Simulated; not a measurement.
The parent structure is PbTiO3 in the cubic perovskite structure (space group Pm-3m, No. 221).

```yaml
crystal:
  lattice:
    - [3.91951, 0.00000, 0.00000]
    - [0.00000, 3.91951, 0.00000]
    - [0.00000, 0.00000, 3.91951]
  atoms:
    - { symbol: Pb, position: [0.00000, 0.00000, 0.00000] }
    - { symbol: Ti, position: [0.50000, 0.50000, 0.50000] }
    - { symbol: O, position: [0.00000, 0.50000, 0.50000] }
    - { symbol: O, position: [0.50000, 0.50000, 0.00000] }
    - { symbol: O, position: [0.50000, 0.00000, 0.50000] }
```

Computed with PBEsol/PAW, no spin-orbit coupling, earlier PAW set.

One change was made to it. Results:

| quantity | base | after |
|---|---|---|
| band gap | 1.58 eV | 1.56 eV |
| density | 8.36 g/cm³ | 8.45 g/cm³ |

Problem. Name the change that was made.
A. pressure 2.1 GPa
B. pressure 22.5 GPa
C. pressure 4.5 GPa

Solution. A, pressure 2.1 GPa. For comparison, the density in the other runs: pressure 22.5 GPa gives 9.19 g/cm³; pressure 4.5 GPa gives 8.55 g/cm³.

With Pb present, leaving out spin-orbit coupling can change the band edges. Load acts through the strain it causes; cell and atoms are relaxed under it. No phonon test of stability was made. Competing high-pressure phases were not computed. All final runs are without spin polarisation. Many cubic perovskites are stable only at high temperature; tilts and polar distortions were not tested. This is not the structure that PbTiO3 has at room temperature and ambient pressure.
